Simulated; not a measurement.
Consider CsPbBr₃ in the cubic perovskite structure (space group Pm-3m, No. 221; a = 5.872 Å).

The change: every Br is replaced by Cl, then cell and atoms are relaxed.

Levels (PAW): PBEsol (420 eV, scalar-relativistic without spin-orbit coupling); r2SCAN (500 eV, scalar-relativistic without spin-orbit coupling); HSE06 (420 eV, scalar-relativistic without spin-orbit coupling).

The changed crystal, cubic CsPbCl₃, at one geometry relaxed with PBEsol, under each level:

| level | band gap | lowest conduction level above the VBM at special points | pressure |
|---|---|---|---|
| PBEsol | 1.83 eV | R 1.83 eV; M 2.43 eV; X 2.93 eV; Γ 3.24 eV | 0.00 GPa |
| r2SCAN | ___ | ___ | ___ |
| HSE06 | 2.64 eV | R 2.64 eV; M 3.24 eV; X 3.77 eV; Γ 4.09 eV | – |

Problem. Give the withheld r2SCAN results.

Solution. 
- r2SCAN, band gap: 2.33 eV
- r2SCAN, lowest conduction level above the VBM at special points: R 2.33 eV; M 2.91 eV; X 3.43 eV; Γ 3.83 eV
- r2SCAN, pressure: 0.77 GPa

Single points use the geometry relaxed with PBEsol. Their cutoffs differ, which shifts pressures a little. HSE06 was sampled on its mesh, a few special points and the semilocal edge points, so its gap is an upper bound. With Pb present, leaving out spin-orbit coupling can change the band edges. Stability against distortions was not tested. Many cubic perovskites are stable only at high temperature; tilts and polar distortions were not tested. This is not the structure that CsPbCl3 has at room temperature and ambient pressure. This is not the structure that CsPbBr3 has at room temperature and ambient pressure.
